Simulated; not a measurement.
Consider a (111) superlattice of 4 double layers of BeTe and 5 of ZnSe (both in the zinc blende type), in-plane lattice that of BeTe; the cell holds Be4Te4Zn5Se5. Its two interfaces are unlike, one with Zn–Te bonds and the other with Be–Se bonds, so the layers can carry electric fields, and the gap and offset belong to these layer thicknesses. Offsets are the edge of ZnSe less that of BeTe.

Methods: PBE (plane waves to 420 eV, PAW); r2SCAN (plane waves to 500 eV, PAW); HSE06 (plane waves to 420 eV, PAW). Geometries and values that name no level are of the first. Spin–orbit coupling is left out; with elements this heavy it can move edges by tenths of an eV. Its k-point mesh 9×9×1, Fermi–Dirac width 0.01 eV. HSE06 ran on meshes of its own (6×6×2); its edges and gaps are taken over the mesh and over extra points off it, mostly where PBE has its edges.

Problem. Predict its period, strain, gap and valence offset.

Solution. 
| Property | Result |
|---|---|
| period | 29.81 Å |
| in-plane lattice vector | 4.005 Å |
| strain of bulk ZnSe held on this lattice, in plane and along the normal | -1.20 %, then +0.75 % |
| PBE gap of the superlattice over the mesh and listed points off it | 0.68 eV |
| r2SCAN gap of the superlattice over the mesh and listed points off it | 1.14 eV |
| valence offset, ZnSe less BeTe (PBE) | -0.44 eV |
| valence offset, ZnSe less BeTe (HSE06 edges on the PBE line-up) | -0.62 eV |
